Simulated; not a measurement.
The reference is SnO₂ in the rutile structure (space group P4_2/mnm, No. 136; a = 4.760 Å, c = 3.201 Å).

Method: r2SCAN, PAW, cutoff 500 eV, no spin-orbit coupling.

One change was made to it. Results:

```tsv
quantity	base	after
band gap	1.77 eV	1.66 eV
lattice parameter a	4.760 Å	4.780 Å
electron mass	0.19 mₑ along c, 0.22 mₑ across (at Γ)	0.19 mₑ along c, 0.22 mₑ across (at Γ)
```

Question: Name the change that was made.
A) pressure −2 GPa
B) pressure 30 GPa
C) pressure −1 GPa
D) pressure 60 GPa

Answer: A, pressure −2 GPa. For comparison, the band gap in the other runs: pressure −1 GPa gives 1.71 eV; pressure 60 GPa gives 4.14 eV; pressure 30 GPa gives 3.12 eV.

Load acts through the strain it causes; cell and atoms are relaxed under it. Masses are band curvatures over ±0.01 Å⁻¹ around the edge. Whether these cells are dynamically stable was not tested. No other phases were tried under pressure.
